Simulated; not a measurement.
# MgTe, response to strain

Consider MgTe in the zinc blende structure (space group F-43m, No. 216; a = 6.509 Å). Axes: x, y, z lie along the cube axes.

Strains are applied to the cell and any free atomic positions relax; under biaxial strain the out-of-plane vector relaxes too.

The values are results of an electronic-structure code, PBE, PAW, cutoff 420 eV, no spin-orbit coupling, not measurements.

Notes on the quantities. energy relative to the base: free energy F.

```tsv
biaxial strain, plane normal [111], relaxed out of plane (%)	energy relative to the base (meV/atom)
0	0.0
0.42	0.2
0.83	0.9
1.25	2.1
1.67	?
2.08	5.7
2.5	8.1
```

Fit ΔE = Aε² + Bε³ (ε in %) to the rows shown and predict the withheld row.

Least squares on the printed values gives A = 1.38 and B = -0.034 meV/atom (largest residual 0.0 meV/atom); this predicts 3.7 meV/atom, and the run gives 3.7 meV/atom, in agreement.

Whether these cells are dynamically stable was not tested.
